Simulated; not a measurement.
CdS: energy against strain

CdS (zinc blende, F-43m, 26.022 Å³/atom at rest) under an equal strain ε in the (001) plane with the normal axis free, as in a coherent film. PBE in a plane-wave DFT program (PAW, default set), 420 eV, 10×10×10 Γ-centred mesh, Fermi-Dirac smearing 0.05 eV; ions are relaxed within the symmetry of each cell.

Here s stands for strain and y for E less E0.

| strain (%) | E less E0 (meV/atom) |
|---|---|
| -3.00 | ? |
| -1.50 | 1.78 |
| -1.00 | 0.78 |
| -0.50 | 0.19 |
| 0.00 | 0.00 |
| 0.50 | 0.19 |
| 1.00 | 0.75 |
| 1.50 | 1.68 |

Fit y of the 7 rows that show it with a parabola. Least squares gives y = -0.002 - 0.0257·s + 0.7695·s². Residuals (row less fit): 0.012, -0.013, -0.013, 0.002, 0.012, 0.008, -0.011; standard error 0.014 (degrees of freedom: 4). Twice the quadratic coefficient over the volume, 2 × 0.7695 meV × 10⁴ × 0.1602 / 26.022 Å³, is twice the biaxial elastic modulus of this plane = 95 ± 0.8 GPa.

Question: Predict the withheld y at s = -3.00 from the fit, and compare with the calculation.

Answer: y = -0.002 - 0.0257 × (-3.0) + 0.7695 × (-3.0)² = 7.001 meV/atom. The calculation gives 7.36 meV/atom, 0.359 meV/atom above the prediction (4.9 % of the range of y in the table). The row lies outside the fitted rows, so this is an extrapolation. From the scatter of the fitted rows alone, a prediction at this place has a standard error of 0.055 meV/atom, so the miss is 6.5 times that.

One order more, fitted to all 13 runs of the series, follows each within 0.01, so the miss is the next term of a smooth law. CdS is here a metastable form; wurtzite is the usual one. Rows are the converged runs of the series near zero and its far end; series whose fitted rows scatter by over a few per cent of the range, as at a crossing or softening among them, aren't shown in this form. Most that stay on the fit to the last digits aren't either.
